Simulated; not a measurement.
Consider KMgF3 in the cubic perovskite structure (space group Pm-3m, No. 221; a = 3.991 Å).

Levels (PAW): PBEsol (420 eV, spin-orbit coupling left out); HSE06 (420 eV, no SOC).

Its gap is 7.12 eV with PBEsol and 9.54 eV with HSE06.

The change: the cell is scaled by 0.9866 in all directions; the atoms relax in the strained cell.

With PBEsol the gap becomes 7.42 eV.

### Question
If the HSE06 correction stayed the same, what would the HSE06 gap be, and what does the HSE06 run give?

### Answer
A rigid correction of +2.42 eV gives 9.84 eV. The HSE06 run gives 9.88 eV, so the correction itself changes by +0.04 eV.

Single points use the geometry relaxed with PBEsol. HSE06 gaps are upper bounds (no full band path). No phonon test of stability was made.
